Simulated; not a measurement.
**Cl on the 1x1 (100) surface of rock-salt TiC (cut with top plane C + Ti), one in a 2x1 cell, started at the site 'top C'**

These are PBE (plane waves to 420 eV, PAW) values and carry that method's errors.

Set-up: 17 atoms, 6.6 Å thick at the start under the adsorbate (thin: gaps and levels are the slab's own); mesh 5x10x1; 0.1 eV smearing; dipole correction on; 8 atoms held, the rest relaxed; symmetry of the start imposed; no spin, no spin-orbit, no U, no dispersion correction. At the end it is bonded to the C atom under it alone; the nearest Ti atoms, at 3.02 Å, are too far for a Ti–Cl bond. In PBE this state lies 0.17 eV over the lowest of the starts that converged ('bridge C-Ti (span 2.2 Å)').

```json
{
  "adsorption energy against ½ Cl2(g)": "-0.44 eV",
  "work_function_of_the_top_face": "4.09 eV",
  "change_of_the_work_function": "-0.36 eV",
  "change_of_the_step_from_the_bottom_to_the_top_vacuum_level_against_the_clean_slab": "-0.31 eV",
  "energy_released_by_relaxation": "0.17 eV",
  "height of the binding atom over the mean of the host atoms within 0.3 Å of the top one": "1.971 Å",
  "nearest_host_atoms_of_the_binding_atom": "C at 1.85 Å, Ti at 3.02 Å, Ti at 3.02 Å",
  "largest_move_of_a_host_atom": "0.06 Å",
  "cost": "very roughly 5 core-minutes"
}
```

A negative adsorption energy means that the adsorbate is more stable on the surface than in its reference.
